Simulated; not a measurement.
**CdTe: Te → S**

Start from CdTe in the zinc blende structure (space group F-43m, No. 216; a = 6.490 Å).

The change: every Te is replaced by S; the structure is relaxed again.

The values are results of Kohn–Sham DFT with the PBEsol functional, run with PAW and 420 eV plane waves, no spin-orbit coupling, earlier PAW set, not measurements. Settings: 10×10×10 k-points, 0.05 eV Fermi–Dirac smearing, for the changed cell.

| quantity | base | changed | shift |
|---|---|---|---|
| volume per atom | 34.16 Å³ | 24.70 Å³ | -9.46 Å³ |
| density | 5.83 g/cm³ | 4.86 g/cm³ | -0.978 g/cm³ |
| lattice parameter a | 12.263 bohr | 11.007 bohr | -1.256 bohr |
| space group | F-43m (No. 216) | F-43m (No. 216) | – |
| shortest interatomic distance | 5.310 bohr | 4.766 bohr | -0.544 bohr |
| band gap | 0.65 eV | 1.01 eV | +0.36 eV |
| gap character | direct at Γ | direct at Γ | – |
| width of the top valence band | 2.21 eV | 2.24 eV | +0.03 eV |
| electron mass (principal values) | 0.055 mₑ (at Γ) | 0.11 mₑ (at Γ) | – |
| hole mass (degenerate bands, along [100]) | 0.055, 0.51, 0.51 mₑ (at Γ) | 0.12, 0.75, 0.75 mₑ (at Γ) | – |

Final structure:

```
CELL_PARAMETERS angstrom
      0.00000     2.91244     2.91244
      2.91244     0.00000     2.91244
      2.91244     2.91244     0.00000
ATOMIC_POSITIONS crystal
  S  0.75000 0.75000 0.75000
  Cd 0.00000 0.00000 0.00000
```

With Te present, leaving out spin-orbit coupling can change the band edges. Effective masses come from finite differences of ±0.01 Å⁻¹. One number stands for values within 4 % of each other. Stability against distortions was not tested.
